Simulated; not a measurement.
**Quick settings and what they miss: C (AB-stacked graphene bilayer with vacuum, P-3m1, 4 atoms in the cell)**

Self-consistent single point.

```yaml
crystal:
  lattice:
    - [2.41398, 0.00000, 0.00000]
    - [-1.20699, 2.09057, 0.00000]
    - [0.00000, 0.00000, 23.71886]
  atoms:
    - { symbol: C, position: [0.00000, 0.00000, 0.57047] }
    - { symbol: C, position: [0.00000, 0.00000, 0.42953] }
    - { symbol: C, position: [0.33333, 0.66667, 0.42952] }
    - { symbol: C, position: [0.66667, 0.33333, 0.57048] }
```

Method: LDA (PW92), PAW files made with PBE (plane waves).

Base settings: basis.ecutwfc = 420 eV; kpoints.mp_grid.grid = 11 11 1; hamiltonian.xc = lda; hamiltonian.pseudopotentials = {kind: paw} (the program's default PAW files); scf.occupations.method = cold; scf.occupations.width = 0.2 eV.

Tight run (finer mesh or higher cutoff; not a proven limit): basis.ecutwfc: 420 eV → 590 eV; kpoints.mp_grid.grid: 11 11 1 → 15 15 2; scf.convergence.dr2_threshold: default (1e-07 eV) → 1e-09 eV. It gave Fermi level (on the code's own zero) -1.09 eV; pressure 3.24 GPa; largest force (vector length) 0.014 eV/Å.

Quick runs, as changes from the base:
- A: the base itself
- B: basis.ecutwfc: 420 eV → 210 eV; kpoints.mp_grid.grid: 11 11 1 → 2 2 2
- C: basis.ecutwfc: 420 eV → 250 eV; kpoints.mp_grid.grid: 11 11 1 → 1 1 1
- D: kpoints.mp_grid.grid: 11 11 1 → 4 4 4; scf.occupations.width: 0.2 eV → 0.5 eV
- E: kpoints.mp_grid.grid: 11 11 1 → 2 2 2; hamiltonian.xc: lda → b3lyp [B3LYP]
- F: kpoints.mp_grid.grid: 11 11 1 → 4 4 4; hamiltonian.xc: lda → hse06 [HSE06]

Dashes: energy of E, F, another energy zero; count of E, F, another kind of functional, whose work the count does not hold.

† marks runs with another functional, U, potentials or spin treatment: their distance from the tight run is not a convergence error alone.

The count of work is k-points × plane waves × bands × iterations; it is no time. 

Pressures in the table are the program's without its Pulay estimate, at a fixed set of plane waves; the tight run's value above holds the estimate.

The starting cell comes from a database of computed structures (which also holds hypothetical and non-ambient phases and stackings), without a prior relaxation at this level. Its lattice was rescaled by a random factor within 2.5 % of one. The base run's pressure of about 3 GPa comes from in-plane stress in the compressed sheets, averaged over a cell that is mostly vacuum. It therefore depends on the cell's height and is no bulk pressure.

```tsv
run	energy less tight (meV/atom)	pressure less tight (GPa)	largest miss in a force vector (eV/Å)	count of work / tight
A	1.1	-0.13	0.006	0.14
B	2654.5	-19.24	0.094	0.012
C	4303.7	-6.64	0.158	0.0035
D	-16.6	-0.29	0.016	0.11
E†	–	5.29	0.023	–
F†	–	0.50	0.074	–
```

Among the runs at the tight run's level, the energy misses run from 1.1 to 4303.7 meV/atom.

Left out of this page: 2 runs of the series unsound by tests on forces, stress, charge or solver warnings.

Keys are those of the program.
